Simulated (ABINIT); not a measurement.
ABINIT run on NaMgF₃ (Pm-3m, 5 atoms in the cell): self-consistent single point

Computed with PBEsol, norm-conserving pseudopotentials (PseudoDojo nc-sr-04 PBEsol standard) (plane waves; ABINIT).

Input:

```
# NaMgF3, PseudoDojo nc-sr-04 PBEsol standard
pp_dirpath "./"
pseudos "Na.upf, Mg.upf, F.upf"
acell 3*1.0 Angstrom
rprim
         4.0199800000    0.0000000000    0.0000000000
         0.0000000000    4.0199800000    0.0000000000
         0.0000000000    0.0000000000    4.0199800000
natom 5
ntypat 3
znucl 11 12 9
typat 1 2 3 3 3
xcart
         0.0000000000    0.0000000000    0.0000000000
         2.0099900000    2.0099900000    2.0099900000
         2.0099900000    2.0099900000    0.0000000000
         0.0000000000    2.0099900000    2.0099900000
         2.0099900000    0.0000000000    2.0099900000
      Angstrom
ecut 88 Ry
occopt 1
nband 23
kptopt 1
ngkpt 8 8 8
nshiftk 1
shiftk 0 0 0
nstep 50
tolvrs 1.0e-11
diemac 4
prtwf 0
prtden 0
enunit 2
```

Output, abridged:

```
 Symmetries : space group Pm -3 m (#221); Bravais cP (primitive cubic)

 -outvars: echo values of preprocessed input variables --------
            acell      1.8897261329E+00  1.8897261329E+00  1.8897261329E+00 Bohr
           diemac      4.00000000E+00
             ecut      4.40000000E+01 Hartree
           enunit           2
              ixc     -116133
         kptrlatt        8    0    0      0    8    0      0    0    8
          kptrlen      6.07732901E+01
            natom           5
            nband          23
            ngfft          48      48      48
             nkpt          35
            nstep          50
             nsym          48
           ntypat           3
            rprim      4.0199800000E+00  0.0000000000E+00  0.0000000000E+00
                       0.0000000000E+00  4.0199800000E+00  0.0000000000E+00
                       0.0000000000E+00  0.0000000000E+00  4.0199800000E+00
          spgroup         221
           tolvrs      1.00000000E-11
            typat      1  2  3  3  3
             xred      0.0000000000E+00  0.0000000000E+00  0.0000000000E+00
                       5.0000000000E-01  5.0000000000E-01  5.0000000000E-01
                       5.0000000000E-01  5.0000000000E-01  0.0000000000E+00
                       0.0000000000E+00  5.0000000000E-01  5.0000000000E-01
                       5.0000000000E-01  0.0000000000E+00  5.0000000000E-01
            znucl       11.00000   12.00000    9.00000

== DATASET  1 ==================================================================

 Real(R)+Recip(G) space primitive vectors, cartesian coordinates (Bohr,Bohr^-1):
 R(1)=  7.5966613  0.0000000  0.0000000  G(1)=  0.1316368  0.0000000  0.0000000
 R(2)=  0.0000000  7.5966613  0.0000000  G(2)=  0.0000000  0.1316368  0.0000000
 R(3)=  0.0000000  0.0000000  7.5966613  G(3)=  0.0000000  0.0000000  0.1316368
 Unit cell volume ucvol=  4.3839772E+02 bohr^3
 Angles (23,13,12)=  9.00000000E+01  9.00000000E+01  9.00000000E+01 degrees

 getcut: wavevector=  0.0000  0.0000  0.0000  ngfft=  48  48  48
         ecut(hartree)=     44.000   => boxcut(ratio)=   2.11606

12 -116133 1 -1 2016                          pspcod,pspxc,lmax,lloc,mmax
     nproj     2     2     0

12 -116133 1 -1 1510                          pspcod,pspxc,lmax,lloc,mmax
     nproj     2     2     0

12 -116133 2 -1 832                           pspcod,pspxc,lmax,lloc,mmax
     nproj     2     2     1

   1.32820676E+03                                ecore*ucvol(ha*bohr**3)

_setup2: Arith. and geom. avg. npw (full set) are    6110.713    6110.699

--- !BeginCycle
solver: {iscf: 7, nstep: 50, nline: 4, wfoptalg: 0, }
tolerances: {tolvrs: 1.00E-11, }
...

     iter   Etot(hartree)      deltaE(h)  residm     vres2
 ETOT  1  -178.68605802616    -1.787E+02 1.937E-01 5.324E+02
 ETOT  2  -178.76380055411    -7.774E-02 7.172E-03 5.202E+02
 ETOT  3  -178.93723548381    -1.734E-01 4.136E-03 2.077E+01
 ETOT  4  -178.94106385242    -3.828E-03 2.310E-03 4.713E-01
 ETOT  5  -178.94113824285    -7.439E-05 6.917E-04 3.552E-02
 ETOT  6  -178.94114418621    -5.943E-06 3.775E-04 4.727E-03
 ETOT  7  -178.94114494709    -7.609E-07 7.453E-05 1.883E-04
 ETOT  8  -178.94114496702    -1.994E-08 4.339E-05 9.253E-06
 ETOT  9  -178.94114496858    -1.558E-09 5.063E-05 1.892E-07
 ETOT 10  -178.94114496859    -1.526E-11 2.760E-05 4.497E-09
 ETOT 11  -178.94114496858     1.643E-11 6.090E-05 4.181E-11
 ETOT 12  -178.94114496860    -2.302E-11 3.280E-05 3.700E-12

 At SCF step   12       vres2   =  3.70E-12 < tolvrs=  1.00E-11 =>converged.

 Cartesian components of stress tensor (hartree/bohr^3)
  sigma(1 1)=  1.81398916E-04  sigma(3 2)=  0.00000000E+00
  sigma(2 2)=  1.81398916E-04  sigma(3 1)=  0.00000000E+00
  sigma(3 3)=  1.81398916E-04  sigma(2 1)=  0.00000000E+00

 ----iterations are completed or convergence reached----

 reduced coordinates (array xred) for    5 atoms
       0.000000000000      0.000000000000      0.000000000000
       0.500000000000      0.500000000000      0.500000000000
       0.500000000000      0.500000000000      0.000000000000
       0.000000000000      0.500000000000      0.500000000000
       0.500000000000      0.000000000000      0.500000000000
 cartesian forces (eV/Angstrom) at end:
    1     -0.00000000000000    -0.00000000000000    -0.00000000000000
    2     -0.00000000000000    -0.00000000000000    -0.00000000000000
    3     -0.00000000000000    -0.00000000000000    -0.00000000000000
    4     -0.00000000000000    -0.00000000000000    -0.00000000000000
    5     -0.00000000000000    -0.00000000000000    -0.00000000000000
 frms,max,avg= 0.0000000E+00 0.0000000E+00   0.000E+00  0.000E+00  0.000E+00 e/A
 length scales=  1.889726132886  1.889726132886  1.889726132886 bohr
              =  1.000000000000  1.000000000000  1.000000000000 angstroms
 Fermi (or HOMO) energy (hartree) =  -0.03970   Average Vxc (hartree)=  -0.33748
 Eigenvalues (hartree) for nkpt=  35  k points:
 kpt#   1, nband= 23, wtk=  0.00195, kpt=  0.0000  0.0000  0.0000 (reduced coord)
  -2.63176   -1.80888   -1.41780   -1.41780   -1.41780   -0.78247   -0.78247   -0.78247
  -0.77236   -0.74732   -0.74732   -0.13191   -0.13191   -0.13191   -0.06135   -0.06135
  -0.06135   -0.05557   -0.05557   -0.05557    0.16743    0.42224    0.44551
 prteigrs : prtvol=0 or 1, do not print more k-points.

 Fermi (or HOMO) energy (eV) =  -1.08020   Average Vxc (eV)=  -9.18323
 Eigenvalues (   eV  ) for nkpt=  35  k points:
 kpt#   1, nband= 23, wtk=  0.00195, kpt=  0.0000  0.0000  0.0000 (reduced coord)
 -71.61376  -49.22199  -38.58024  -38.58024  -38.58024  -21.29204  -21.29204  -21.29204
 -21.01689  -20.33573  -20.33573   -3.58956   -3.58956   -3.58956   -1.66953   -1.66953
  -1.66953   -1.51208   -1.51208   -1.51208    4.55594   11.48979   12.12298
 prteigrs : prtvol=0 or 1, do not print more k-points.

--- !EnergyTerms
comment             : Components of total free energy in Hartree
kinetic             :  1.10252840865752E+02
hartree             :  6.12619132262336E+01
xc                  : -3.09427702050857E+01
Ewald energy        : -9.91704140570817E+01
psp_core            :  3.02968448766458E+00
local_psp           : -1.82470652862632E+02
non_local_psp       : -4.09017464234514E+01
total_energy        : -1.78941144968602E+02
total_energy_eV     : -4.86923618408852E+03
band_energy         : -2.81995391596981E+01
...

-Cartesian components of stress tensor (GPa)         [Pressure= -5.3369E+00 GPa]
- sigma(1 1)=  5.33693946E+00  sigma(3 2)=  0.00000000E+00
- sigma(2 2)=  5.33693946E+00  sigma(3 1)=  0.00000000E+00
- sigma(3 3)=  5.33693946E+00  sigma(2 1)=  0.00000000E+00

 Calculation completed.
```

The run converged in 12 iterations.

The starting cell comes from a database of computed structures (which also holds hypothetical and non-ambient phases and stackings), without a prior relaxation at this level. Its lattice was rescaled by a random factor within 2.5 % of one. With a pressure of about -5 GPa the cell is away from its equilibrium volume at this level.

Cost on one core of a shared machine: roughly 4 min.
